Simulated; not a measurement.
The (111) surface of ceria in a 2x2 cell (cut with top plane O)

Host crystal: ceria, with a band gap (PBE, scalar-relativistic without spin-orbit coupling).

Level of theory: r2SCAN, at the PBE geometry (plane waves to 500 eV, PAW).

Slab: 36 atoms, 7.8 Å thick at the start (thin: gaps and levels are the slab's own); k 3x3x1, smearing 0.01 eV, dipole-corrected; single point; on the structure that PBE left under its start's symmetry; no spin, no spin-orbit, no U.

| Quantity | Result |
|---|---|
| gap of the slab on its k-mesh | 2.11 eV |
| highest filled level below the top vacuum level | 6.59 eV |
| cost | about 8 core-minutes (a rough figure) |
